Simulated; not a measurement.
The reference is In3SbTe2 (space group Immm, No. 71; a = 4.406 Å, b = 6.210 Å, c = 13.246 Å; a cell from a computed database, its experimental status unchecked). Axes: x, y, z lie along a, b, c of the conventional cell.

The values are results of PBE (plane waves to 420 eV, PAW, scalar-relativistic without spin-orbit coupling), not measurements.

Before the change:

```
Property  Value
--------  -----
Band gap   zero
```

Now apply this change: the cell is stretched by 1.87 % along y with no lateral relaxation, atoms relaxed at fixed cell.

Problem. How does this affect the energy relative to the base?

Solution. The energy grows by 2.6 meV/atom.

Problem. Predict the new band gap.

Solution. The band gap is still zero.

Without a gap, meshes like the base's 13×13×13 leave anisotropic stresses uncertain by several tenths of a GPa, and small strain energies with them. The cells carry an imposed strain or load. Stability against distortions was not tested. The final runs are not spin-polarised.

The program is a first-principles code.
